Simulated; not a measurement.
A structure of Ir 3C slid on a slip plane off equilibrium:

```xyz
9
Lattice="2.7371 0.0000 0.0000 -1.3686 2.3704 0.0000 0.0000 1.9753 20.1135" Properties=species:S:1:pos:R:3 pbc="T T T"
Ir     0.0000     0.0000     0.0000
Ir     0.0000     1.5803     2.2348
Ir     0.0000     3.1605     4.4697
Ir     0.0000     0.0000     6.7045
Ir     0.0000     1.5803     8.9394
Ir     0.0000     3.1605    11.1742
Ir     0.0000     0.0000    13.4090
Ir     0.0000     1.5803    15.6439
Ir     0.0000     3.1605    17.8787
```

The numbers are results of PBE (plane waves to 420 eV, PAW), not measurements. Scalar-relativistic, without spin–orbit coupling. Its k-point mesh 21×21×3, Fermi–Dirac width 0.05 eV.

Task: What forces act on the atoms (eV/Å, in the order given)?

Result: 
```
atom     Fx      Fy      Fz
----  -----  ------  ------
Ir1   0.000  -0.965   1.014
Ir2   0.000   0.048   0.043
Ir3   0.000  -0.055  -0.072
Ir4   0.000   0.015   0.001
Ir5   0.000   0.000   0.000
Ir6   0.000  -0.015  -0.001
Ir7   0.000   0.055   0.072
Ir8   0.000  -0.048  -0.043
Ir9   0.000   0.965  -1.014
```
